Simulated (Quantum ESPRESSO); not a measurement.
Convergence series on Mg₆AlBi (Amm2, 8 atoms in the cell)

```
CELL_PARAMETERS angstrom
      5.26361     0.00000     0.00000
      0.00000     3.27224     5.42016
      0.00000    -3.27224     5.42016
ATOMIC_POSITIONS crystal
  Mg 0.00000 0.83303 0.33473
  Mg 0.00000 0.33473 0.83303
  Mg 0.50000 0.67663 0.15675
  Mg 0.50000 0.15675 0.67663
  Mg 0.50000 0.66929 0.66929
  Mg 0.50000 0.16412 0.16412
  Al 0.00000 0.83248 0.83248
  Bi 0.00000 0.33297 0.33297
```

Level of theory: LDA (PW92), PseudoDojo standard norm-conserving (LDA) pseudopotentials (plane waves; Quantum ESPRESSO).

The starting cell comes from a database of computed structures (which also holds hypothetical and non-ambient phases and stackings), without a prior relaxation at this level. Without a gap this mesh is coarse (it stands for a supercell whose shortest vector is 19 Å).

Held fixed: occupations = smearing; smearing = cold; degauss = 0.0147 Ry; potentials = {Mg: Mg.upf, Al: Al.upf, Bi: Bi.upf}; K_POINTS = automatic 4 3 3 0 0 0; conv_thr = 1e-10 Ry; mixing_beta = 0.3.

ΔF is the free energy per atom less that of the last row (170 Ry).

```
ecutwfc  ΔF (meV/atom)  pressure (GPa)  largest force (eV/Å)  plane waves  iterations
-------  -------------  --------------  --------------------  -----------  ----------
34 Ry          26252.1         -501.20                 0.042         4237          12
42 Ry           9164.9         -252.82                 0.124         5821          12
51 Ry           2232.3          -92.51                 0.116         7779          11
59 Ry            487.6          -30.17                 0.137         9663          10
68 Ry              ___           -7.54                 0.135        11962          10
76 Ry              ___           -3.31                 0.137        14156          11
85 Ry             0.78           -2.74                 0.137        16714          11
98 Ry             0.53           -2.74                 0.138        20666          11
110 Ry            0.44           -2.74                 0.138        24586          11
128 Ry            0.24           -2.74                 0.137        30872          11
149 Ry            0.17           -2.74                 0.137        38736          11
170 Ry            0.00           -2.74                 0.137        47211          11
```

### Question
What belongs in the gaps?

### Answer

- 68 Ry, ΔF (meV/atom): 57.5
- 76 Ry, ΔF (meV/atom): 5.1
